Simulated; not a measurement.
PdI2 (Pnnm, No. 58, 6 atoms in the cell; start mp-569017; a measured phase of this formula has another space group)

Method: PBE0 (PAW).

Settings: plane-wave cutoff 500 eV, 4×4×6 k mesh (along the axes of the cell as run), gaussian smearing 0.02 eV, scalar-relativistic PAW data made under PBE.

Cell (relaxed with r²SCAN):

```cif
data_I4Pd2
_chemical_formula_sum 'Pd2 I4'
_space_group_name_H-M_alt 'P 1'
_space_group_IT_number 1
_cell_length_a 6.99860
_cell_length_b 8.05517
_cell_length_c 3.86793
_cell_angle_alpha 90.000
_cell_angle_beta 90.000
_cell_angle_gamma 90.000
loop_
_space_group_symop_operation_xyz
  'x, y, z'
loop_
_atom_site_label
_atom_site_type_symbol
_atom_site_fract_x
_atom_site_fract_y
_atom_site_fract_z
_atom_site_occupancy
Pd1 Pd 0.00000 0.00000 0.00000 1
Pd2 Pd 0.50000 0.50000 0.50000 1
I1 I 0.30248 0.35966 0.00000 1
I2 I 0.69752 0.64034 0.00000 1
I3 I 0.80248 0.14034 0.50000 1
I4 I 0.19752 0.85966 0.50000 1
```

```
Property                       Result
--------  ---------------------------
band gap  2.60 eV (on the SCF k mesh)
```

Note: cell and atoms aren't relaxed at this level (largest force component 0.20 eV/Å, pressure -0.3 GPa).

Spin–orbit coupling is not included; with these elements it can move the gap by several tenths of an eV or more.

The computed numbers hold no vibrational or temperature effects.

A start named mp-… is a Materials Project structure, which need not be a measured phase.
